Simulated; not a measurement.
Start of a relaxation of (ZnS)6/(CdS)6 wurtzite (0001) superlattice on CdS (ZnS held in this type, which need not be the stable form):

```yaml
crystal:
  lattice:
    - [4.19629, 0.00000, 0.00000]
    - [-2.09815, 3.63410, 0.00000]
    - [0.00000, 0.00000, 38.15198]
  atoms:
    - { symbol: Zn, position: [0.33333, 0.66667, 0.00000] }
    - { symbol: S, position: [0.33333, 0.66667, 0.05803] }
    - { symbol: Zn, position: [0.66667, 0.33333, 0.07717] }
    - { symbol: S, position: [0.66667, 0.33333, 0.13520] }
    - { symbol: Zn, position: [0.33333, 0.66667, 0.15434] }
    - { symbol: S, position: [0.33333, 0.66667, 0.21237] }
    - { symbol: Zn, position: [0.66667, 0.33333, 0.23151] }
    - { symbol: S, position: [0.66667, 0.33333, 0.28954] }
    - { symbol: Zn, position: [0.33333, 0.66667, 0.30867] }
    - { symbol: S, position: [0.33333, 0.66667, 0.36671] }
    - { symbol: Zn, position: [0.66667, 0.33333, 0.38584] }
    - { symbol: S, position: [0.66667, 0.33333, 0.44387] }
    - { symbol: Cd, position: [0.33333, 0.66667, 0.46607] }
    - { symbol: S, position: [0.33333, 0.66667, 0.53337] }
    - { symbol: Cd, position: [0.66667, 0.33333, 0.55557] }
    - { symbol: S, position: [0.66667, 0.33333, 0.62287] }
    - { symbol: Cd, position: [0.33333, 0.66667, 0.64507] }
    - { symbol: S, position: [0.33333, 0.66667, 0.71237] }
    - { symbol: Cd, position: [0.66667, 0.33333, 0.73456] }
    - { symbol: S, position: [0.66667, 0.33333, 0.80187] }
    - { symbol: Cd, position: [0.33333, 0.66667, 0.82406] }
    - { symbol: S, position: [0.33333, 0.66667, 0.89136] }
    - { symbol: Cd, position: [0.66667, 0.33333, 0.91356] }
    - { symbol: S, position: [0.66667, 0.33333, 0.98086] }
```

All values below come from PBE (plane waves to 420 eV, PAW). Scalar-relativistic, without spin–orbit coupling. Its k-point mesh 9×9×1, Fermi–Dirac width 0.01 eV.

Held fixed: cell quantities a, b, angles; free forces relaxed under 0.02 eV/Å.

What does it relax into, and how much energy is released?

The energy falls by 0.437 eV, and the end has space group P3m1, which the start had and the run cannot lower.

```yaml
crystal:
  lattice:
    - [4.19629, 0.00000, 0.00000]
    - [-2.09815, 3.63410, 0.00000]
    - [0.00000, 0.00000, 38.48540]
  atoms:
    - { symbol: Zn, position: [0.33333, 0.66667, 0.99598] }
    - { symbol: S, position: [0.33333, 0.66667, 0.05734] }
    - { symbol: Zn, position: [0.66667, 0.33333, 0.07382] }
    - { symbol: S, position: [0.66667, 0.33333, 0.13525] }
    - { symbol: Zn, position: [0.33333, 0.66667, 0.15181] }
    - { symbol: S, position: [0.33333, 0.66667, 0.21323] }
    - { symbol: Zn, position: [0.66667, 0.33333, 0.22978] }
    - { symbol: S, position: [0.66667, 0.33333, 0.29120] }
    - { symbol: Zn, position: [0.33333, 0.66667, 0.30776] }
    - { symbol: S, position: [0.33333, 0.66667, 0.36918] }
    - { symbol: Zn, position: [0.66667, 0.33333, 0.38556] }
    - { symbol: S, position: [0.66667, 0.33333, 0.44689] }
    - { symbol: Cd, position: [0.33333, 0.66667, 0.46872] }
    - { symbol: S, position: [0.33333, 0.66667, 0.53540] }
    - { symbol: Cd, position: [0.66667, 0.33333, 0.55750] }
    - { symbol: S, position: [0.66667, 0.33333, 0.62414] }
    - { symbol: Cd, position: [0.33333, 0.66667, 0.64621] }
    - { symbol: S, position: [0.33333, 0.66667, 0.71285] }
    - { symbol: Cd, position: [0.66667, 0.33333, 0.73493] }
    - { symbol: S, position: [0.66667, 0.33333, 0.80157] }
    - { symbol: Cd, position: [0.33333, 0.66667, 0.82365] }
    - { symbol: S, position: [0.33333, 0.66667, 0.89028] }
    - { symbol: Cd, position: [0.66667, 0.33333, 0.91248] }
    - { symbol: S, position: [0.66667, 0.33333, 0.97929] }
```
